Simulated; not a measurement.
The reference is SiO2 (space group P6_222, No. 180; a = 5.105 Å, c = 5.585 Å).

The values are results of DFT with PBE, PAW potentials and a 420 eV plane-wave cutoff, scalar-relativistic without spin-orbit coupling, not measurements.

Before the change:

The gap character is indirect, Γ–A (75 % along) → Γ and the electron mass comes out as 0.52 mₑ (at Γ).

Modification: cell and atoms relaxed at a pressure of 22.5 GPa.

**Question.** What happens to the gap character and electron mass?

**Answer.** The gap character changes from indirect, Γ–A (75 % along) → Γ to direct at Γ; the electron mass goes from 0.52 mₑ (at Γ) to 0.51 mₑ along c, 0.54 mₑ across (at Γ).

Load acts through the strain it causes; cell and atoms are relaxed under it. Effective masses come from finite differences of ±0.01 Å⁻¹. Whether these cells are dynamically stable was not tested. No other phases were tried under pressure.
